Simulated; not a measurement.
# Au under a change: biaxial strain +0.50 %, plane normal [001], relaxed out of plane

Start from Au in the fcc (Cu type) structure (space group Fm-3m, No. 225; a = 4.125 Å; relaxed with 0.1 eV smearing). Axes: x, y, z lie along the cube axes.

Modification: tensile biaxial strain of 0.50 % in the plane normal to [001], as in epitaxy on a mismatched substrate; the out-of-plane cell vector and the atoms relax.

Computed with an electronic-structure code, r2SCAN, PAW, cutoff 500 eV, without spin-orbit coupling. k-mesh 27×27×27 (Γ-centred); smearing 0.1 eV (Fermi–Dirac).

```json
[
 {"quantity": "space group", "base": "Fm-3m (No. 225)", "changed": "I4/mmm (No. 139)", "shift": "–"},
 {"quantity": "shortest interatomic distance", "base": "2.916 Å", "changed": "2.911 Å", "shift": "-0.0058 Å"},
 {"quantity": "energy relative to the base (free energy F)", "base": "0 meV/atom", "changed": "+0.1 meV/atom", "shift": "+0.1 meV/atom"},
 {"quantity": "pressure (mean of the normal stresses, compression positive)", "base": "0.0 GPa", "changed": "-0.1 GPa", "shift": "-0.1 GPa"},
 {"quantity": "band gap", "base": "zero", "changed": "zero", "shift": "–"},
 {"quantity": "out-of-plane strain", "base": "–", "changed": "-0.90 %", "shift": "–"}
]
```

Stability against distortions was not tested.
